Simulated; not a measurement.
# A O vacancy (middle of the slab) in a 2x1 cell of the 1x1 (101) surface of tetragonal ZrO2 (a metastable polymorph) (cut with top plane O)

Level of theory: r2SCAN, at the PBE geometry and the start's symmetry (plane waves to 500 eV, PAW).

Model: 35-atom slab, 7.6 Å thick at the start (thin: gaps and levels are the slab's own), 3x3x1 mesh, Fermi-Dirac 0.01 eV, dipole correction, single point; on the structure that PBE left under its start's symmetry; spin-polarised from one start with parallel moments (other orders not tried), no spin-orbit, no U. The starting moment vanished. The program's check for a lower electronic state was not made.

| Item | Result |
|---|---|
| formation energy against ½ O2(g) at the same level | 5.99 eV |
| change of the step from the bottom to the top vacuum level, against the clean slab | 0.007 eV |
| magnetic moment of the cell | 0.00 μB |
